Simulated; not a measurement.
```yaml
crystal:
  lattice:
    - [2.55910, 0.00000, 0.00000]
    - [-1.27955, 2.21624, 0.00000]
    - [0.00000, 0.00000, 18.91171]
  atoms:
    - { symbol: B, position: [0.00000, 0.00000, 0.00011] }
    - { symbol: N, position: [0.00000, 0.00000, 0.08380] }
    - { symbol: B, position: [0.66667, 0.33333, 0.11158] }
    - { symbol: N, position: [0.66667, 0.33333, 0.19458] }
    - { symbol: B, position: [0.33333, 0.66667, 0.22223] }
    - { symbol: N, position: [0.33333, 0.66667, 0.30528] }
    - { symbol: B, position: [0.00000, 0.00000, 0.33291] }
    - { symbol: N, position: [0.00000, 0.00000, 0.41595] }
    - { symbol: B, position: [0.66667, 0.33333, 0.44381] }
    - { symbol: N, position: [0.66667, 0.33333, 0.52749] }
    - { symbol: B, position: [0.00000, 0.00000, 0.55552] }
    - { symbol: N, position: [0.00000, 0.00000, 0.63915] }
    - { symbol: B, position: [0.66667, 0.33333, 0.66694] }
    - { symbol: N, position: [0.66667, 0.33333, 0.74991] }
    - { symbol: B, position: [0.33333, 0.66667, 0.77779] }
    - { symbol: N, position: [0.33333, 0.66667, 0.86148] }
    - { symbol: B, position: [0.66667, 0.33333, 0.88925] }
    - { symbol: N, position: [0.66667, 0.33333, 0.97223] }
```

Level of theory: PBE (plane waves to 420 eV, PAW). Scalar-relativistic, without spin–orbit coupling; PBE gaps are too small against experiment. Its k-point mesh 9×9×2, Fermi–Dirac width 0.01 eV.

### Question
Which polytype is this, and how does it compare with the cubic form?

### Answer
BN 9H (hccchhchc), stacking ACBACACBC, hexagonality 44 %, space group P3m1 (a stacking that need not occur in nature); +6.6 meV/atom against 3C, layer spacing over a = 0.8211 (ideal 0.8165).
